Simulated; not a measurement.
Faces of Y2C in 1x1 cells, as slabs relaxed from ideal cuts; for each face the lowest of the symmetric, stoichiometric cuts and spin starts that were computed. The slabs keep the symmetry of their cuts; real faces may buckle, or reconstruct in larger cells. No spin-orbit coupling, no Hubbard U.

The numbers are results of PBE (plane waves to 420 eV, PAW), not measurements.

```csv
face,cell area (Å²),outermost plane spacing of the ideal cut (Å),γ unrelaxed (J/m²),γ relaxed (J/m²),"work function, top face (eV)"
(10-10),66.44,1.04,1.88,1.59,?
(11-20),38.36,1.80,1.49,?,2.79
(21-31),58.72,0.31,1.46,1.23,2.65
```

Problem. Fill in the missing entries.

Solution. 
- (10-10), work function, top face (eV): 3.31
- (11-20), γ relaxed (J/m²): 1.26
